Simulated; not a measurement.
Starting structure for the (31-41) surface of hcp Ti in its 1x1 cell, outermost plane spacing 0.12 Å in the ideal cut.

```xyz
32
Lattice="5.5020 0.0000 0.0000 -0.0087 9.0601 0.0000 0.0000 0.0000 27.0000" Properties=species:S:1:pos:R:3 pbc="T T T"
Ti     3.7255     8.2257     8.2080
Ti     4.9069     5.6031     8.3243
Ti     5.3037     1.5500     8.9058
Ti     0.9744     7.9875     9.0221
Ti     1.3712     3.9343     9.6037
Ti     2.5527     1.3117     9.7200
Ti     2.9407     6.3187    10.3015
Ti     4.1222     3.6961    10.4178
Ti     4.5102     8.7031    10.9994
Ti     0.1897     6.0804    11.1157
Ti     0.5864     2.0273    11.6972
Ti     1.7592     8.4648    11.8135
Ti     2.1559     4.4117    12.3951
Ti     3.3374     1.7890    12.5114
Ti     3.7255     6.7960    13.0929
Ti     4.9069     4.1734    13.2092
Ti     5.3037     0.1203    13.7908
Ti     0.9744     6.5577    13.9071
Ti     1.3712     2.5046    14.4886
Ti     2.5440     8.9421    14.6049
Ti     2.9407     4.8890    15.1865
Ti     4.1222     2.2663    15.3028
Ti     4.5102     7.2734    15.8843
Ti     0.1897     4.6507    16.0006
Ti     0.5864     0.5976    16.5822
Ti     1.7592     7.0351    16.6985
Ti     2.1559     2.9820    17.2800
Ti     3.3374     0.3593    17.3963
Ti     3.7255     5.3663    17.9779
Ti     4.9069     2.7437    18.0942
Ti     5.2950     7.7507    18.6757
Ti     0.9744     5.1280    18.7920
```

These are PBE (plane waves to 420 eV, PAW) values and carry that method's errors.

Model: 32-atom slab, 10.6 Å thick at the start, 7x4x1 mesh, Fermi-Dirac 0.1 eV, dipole correction, all atoms relaxed; symmetry of the start imposed; no spin, no spin-orbit, no U.

### Question
Which atoms move most when this structure relaxes, how far, and what energy is gained?

### Answer
the energy falls by 0.88 eV. Moves over a fifth of the largest (Å, atoms counted from 1):

```tsv
atom	Δx	Δy	Δz
Ti2	-0.30	-0.18	0.21
Ti31	0.30	0.18	-0.21
Ti1	0.10	-0.04	0.24
Ti32	-0.10	0.04	-0.24
Ti4	-0.05	-0.21	0.03
Ti29	0.05	0.21	-0.03
Ti7	-0.07	-0.06	0.11
Ti26	0.07	0.06	-0.11
Ti3	-0.04	-0.10	0.06
Ti6	-0.02	-0.12	0.04
Ti10	-0.11	-0.06	-0.05
Ti23	0.11	0.06	0.05
Ti27	0.02	0.12	-0.04
Ti30	0.04	0.10	-0.06
Ti5	0.04	0.09	0.00
Ti28	-0.04	-0.09	0.00
Ti9	0.07	0.04	0.03
Ti24	-0.07	-0.04	-0.03
```

Path of the relaxation:

| step | E − E_final (eV) | largest force component (eV/Å) |
|---|---|---|
| 1 | 0.883 | 1.130 |
| 2 | 0.176 | 0.240 |
| 3 | 0.065 | 0.154 |
| 4 | 0.019 | 0.073 |
| 6 | 0.002 | 0.021 |
| 7 | 0.000 | 0.023 |
| 8 | 0.000 | 0.008 |
